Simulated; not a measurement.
## TiO2, pressure series

The parent structure is TiO2 (space group C2/m, No. 12; a = 12.159 Å, b = 3.730 Å, c = 6.533 Å, α = γ = 90.00°, β = 106.95°; a cell from a computed database, its experimental status unchecked).

Cell and atoms are relaxed at each pressure.

The values are results of plane-wave PAW DFT at the PBEsol level (unnamed code 420 eV), no SOC, not measurements.

Notes on the quantities. enthalpy: H = E + PV relative to the base's energy.

```json
[
 {"variant": "base", "enthalpy": "–", "shortest interatomic distance": "1.764 Å", "band gap": "2.81 eV", "smallest direct gap": "3.01 eV"},
 {"variant": "pressure −2 GPa", "enthalpy": "-0.15 eV/atom", "shortest interatomic distance": "1.767 Å", "band gap": "2.78 eV", "smallest direct gap": "2.98 eV"},
 {"variant": "pressure −1 GPa", "enthalpy": "-0.07 eV/atom", "shortest interatomic distance": "1.765 Å", "band gap": "2.80 eV", "smallest direct gap": "2.99 eV"},
 {"variant": "pressure 0.3 GPa", "enthalpy": "+0.02 eV/atom", "shortest interatomic distance": "1.763 Å", "band gap": "2.81 eV", "smallest direct gap": "3.01 eV"},
 {"variant": "pressure 0.7 GPa", "enthalpy": "+0.05 eV/atom", "shortest interatomic distance": "1.762 Å", "band gap": "2.82 eV", "smallest direct gap": "3.02 eV"},
 {"variant": "pressure 1.5 GPa", "enthalpy": "+0.11 eV/atom", "shortest interatomic distance": "1.761 Å", "band gap": "2.83 eV", "smallest direct gap": "…"},
 {"variant": "pressure 3 GPa", "enthalpy": "+0.22 eV/atom", "shortest interatomic distance": "1.759 Å", "band gap": "2.85 eV", "smallest direct gap": "3.06 eV"},
 {"variant": "pressure 5 GPa", "enthalpy": "+0.36 eV/atom", "shortest interatomic distance": "1.756 Å", "band gap": "2.88 eV", "smallest direct gap": "3.09 eV"},
 {"variant": "pressure 7.5 GPa", "enthalpy": "+0.54 eV/atom", "shortest interatomic distance": "1.751 Å", "band gap": "2.91 eV", "smallest direct gap": "3.13 eV"},
 {"variant": "pressure 10 GPa", "enthalpy": "+0.72 eV/atom", "shortest interatomic distance": "1.747 Å", "band gap": "…", "smallest direct gap": "3.17 eV"}
]
```

Task: What belongs in the blanks?

Result: 
- pressure 1.5 GPa, smallest direct gap: 3.03 eV
- pressure 10 GPa, band gap: 2.95 eV

Load acts through the strain it causes; cell and atoms are relaxed under it. No phonon test of stability was made. Competing high-pressure phases were not computed. All final runs are without spin polarisation. This is not the structure that TiO2 has at room temperature and ambient pressure.
